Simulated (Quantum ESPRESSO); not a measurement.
Density of states of MgH2 (P4_2/mnm, 6 atoms in the cell).

```
CELL_PARAMETERS angstrom
      4.41939     0.00000     0.00000
      0.00000     4.41939     0.00000
      0.00000     0.00000     2.95424
ATOMIC_POSITIONS crystal
  Mg 0.50000 0.50000 0.50000
  Mg 0.00000 0.00000 0.00000
  H  0.69557 0.69557 0.00000
  H  0.30443 0.30443 0.00000
  H  0.80443 0.19557 0.50000
  H  0.19557 0.80443 0.50000
```

Level of theory: LDA (PZ), GBRV 1.5 ultrasoft (LDA) pseudopotentials (plane waves; Quantum ESPRESSO 7.5).

SCF settings: ecutwfc = 40 Ry; ecutrho = 200 Ry; occupations = fixed; potentials = {Mg: mg_lda_v1.4.uspp.F.UPF, H: h_lda_v1.4.uspp.F.UPF}; K_POINTS = automatic 8 8 11 0 0 0; nbnd = 16; conv_thr = 1e-09 Ry; mixing_beta = 0.3. Keys of the DOS step: nscf.calculation = nscf; nscf.verbosity = high; nscf.occupations = tetrahedra_opt; nscf.nbnd = 21; nscf.startingwfc = random; nscf.diago_thr_init = 1e-06; nscf.diagonalization = cg; nscf.K_POINTS = automatic 16 16 22 0 0 0; dos.x.fildos = dos.dat; dos.x.Emin = -15 eV; dos.x.Emax = 30 eV; dos.x.DeltaE = 0.1 eV.

The starting cell comes from a database of computed structures (which also holds hypothetical and non-ambient phases and stackings), without a prior relaxation at this level. Its lattice was rescaled by a random factor within 2.5 % of one.

Total DOS (both spins), as means of the tabulated values in each energy bin; the zero is the program's Fermi level, which here lies inside the gap and not at the highest filled level, and the curve is cut to this window:

```tsv
E (eV)	states/eV/cell
-7.75	0.62
-7.25	0.75
-6.75	0.88
-6.25	1.01
-5.75	1.00
-5.25	1.26
-4.75	1.72
-4.25	1.16
-3.75	1.57
-3.25	2.62
-2.75	1.99
-2.25	0.00
-1.75	0.00
-1.25	0.00
-0.75	0.00
-0.25	0.00
0.25	0.00
0.75	0.00
1.25	0.31
1.75	0.67
2.25	1.43
2.75	2.30
3.25	1.76
3.75	1.65
4.25	1.74
4.75	1.53
```

The gap on the 16 × 16 × 22 mesh of the DOS step is 3.47 eV.
